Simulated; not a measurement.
## ScCuO2, response to strain

Consider ScCuO2 (space group P6_3/mmc, No. 194).

```
CELL_PARAMETERS angstrom
      3.20286     0.00000     0.00000
     -1.60143     2.77376     0.00000
      0.00000     0.00000    11.28434
ATOMIC_POSITIONS crystal
  Cu 0.33333 0.66667 0.25000
  Cu 0.66667 0.33333 0.75000
  Sc 0.00000 0.00000 0.00000
  Sc 0.00000 0.00000 0.50000
  O  0.33333 0.66667 0.08947
  O  0.66667 0.33333 0.58947
  O  0.33333 0.66667 0.41053
  O  0.66667 0.33333 0.91053
```

Cartesian axes are those of the cell as printed.

Strains are applied to the cell and any free atomic positions relax.

Calculations: PBEsol/PAW, no SOC.

Notes on the quantities. energy relative to the base: free energy F; pressure: mean of the normal stresses, compression positive.

```json
[
 {"case": "base", "shortest interatomic distance": "181.1 pm", "energy relative to the base": "0 meV/atom", "pressure": "0.00 GPa", "band gap": "2.33 eV"},
 {"case": "uniaxial strain ε_xx = +0.75 %", "shortest interatomic distance": "181.4 pm", "energy relative to the base": "+0.5 meV/atom", "pressure": "-0.98 GPa", "band gap": "2.31 eV"},
 {"case": "uniaxial strain ε_xx = +1.50 %", "shortest interatomic distance": "181.6 pm", "energy relative to the base": "+1.9 meV/atom", "pressure": "-1.92 GPa", "band gap": "2.30 eV"},
 {"case": "uniaxial strain ε_xx = +2.25 %", "shortest interatomic distance": "181.8 pm", "energy relative to the base": "+4.2 meV/atom", "pressure": "-2.83 GPa", "band gap": "2.29 eV"},
 {"case": "uniaxial strain ε_xx = +3.00 %", "shortest interatomic distance": "…", "energy relative to the base": "…", "pressure": "…", "band gap": "…"}
]
```

Q: Some entries are withheld; estimate them.

A: 
- uniaxial strain ε_xx = +3.00 %, shortest interatomic distance: 182.0 pm
- uniaxial strain ε_xx = +3.00 %, energy relative to the base: +7.3 meV/atom
- uniaxial strain ε_xx = +3.00 %, pressure: -3.69 GPa
- uniaxial strain ε_xx = +3.00 %, band gap: 2.27 eV

Stability against distortions was not tested. No Hubbard U is applied. All final runs are without spin polarisation.
